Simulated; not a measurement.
Start from Na in the hcp (Mg type) structure (space group P6_3/mmc, No. 194; a = 3.721 Å, c = 6.077 Å; relaxed with 0.1 eV smearing). Axes: x lies along a and z along c of the hexagonal cell.

Calculations: plane-wave PAW DFT at the PBEsol level (unnamed code 420 eV), no SOC.

It is then changed as follows: uniaxial strain ε_yy = +4.82 %, all other strain components held at zero; the atoms relax in the strained cell.

Q: Predict the stress tensor and what it implies for the stiffness.

A: Stress of the strained cell less that of the base (GPa, compression positive):
```
   -0.3     0.0     0.0
    0.0    -0.5     0.0
    0.0     0.0    -0.2
```

Then −Δσ_ii/ε with ε = 0.0482 gives secant stiffness values (nonlinear terms included at this strain): C22 ≈ 11 GPa and C12 ≈ 6.2 GPa.

No phonon test of stability was made. This is not the structure that Na has at room temperature and ambient pressure.
